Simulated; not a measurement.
# Pressure series in SiC

Start from SiC (space group P6_3mc, No. 186; a = 3.0941 Å, c = 10.1292 Å).

Cell and atoms are relaxed at each pressure.

All numbers come from PBE, spin-orbit coupling left out, earlier PAW set.

Notes on the quantities. enthalpy: H = E + PV relative to the base's energy.

```
change                 enthalpy  shortest interatomic distance
----------------  -------------  -----------------------------
base                          –                        1.893 Å
pressure −2 GPa   -0.13 eV/atom                        1.899 Å
pressure −1 GPa   -0.07 eV/atom                            ___
pressure 3 GPa    +0.20 eV/atom                        1.885 Å
pressure 7 GPa    +0.45 eV/atom                        1.874 Å
pressure 15 GPa   +0.95 eV/atom                        1.854 Å
pressure 30 GPa   +1.85 eV/atom                        1.823 Å
pressure 50 GPa   +2.99 eV/atom                        1.790 Å
pressure 75 GPa   +4.33 eV/atom                        1.755 Å
pressure 100 GPa  +5.60 eV/atom                        1.726 Å
```

Complete the table.


- pressure −1 GPa, shortest interatomic distance: 1.896 Å

Load acts through the strain it causes; cell and atoms are relaxed under it. Whether these cells are dynamically stable was not tested. Competing high-pressure phases were not computed.
